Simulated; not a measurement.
## Cohesive energy of NbRu (Cmmm, No. 65; start mp-1220325) at several levels of theory

No measured value is used here.

```
level (code)     value (eV/atom)  cell (Å³/atom)
---------------  ---------------  --------------
LDA                8.70           15.13
PBEsol             7.80           15.43
r²SCAN             6.46           15.76
```

LDA, PBEsol, r²SCAN: the run has no spin polarisation, so it can have missed a magnetic state. LDA, PBEsol, r²SCAN: the relaxation could not lower the start's symmetry, so the cell can be a saddle point above a distorted one. LDA, PBEsol: the free Nb atom was run with partly filled degenerate levels, so its electronic state is in doubt. Each level is taken at its own relaxed cell. Cutoffs differ between the levels. The program's density-functional and Hartree–Fock values are scalar-relativistic unless marked +SOC, with PAW data made under PBE.

A start named mp-… is a Materials Project structure, which can be a computed phase never made.

The program is a code for electronic structure.
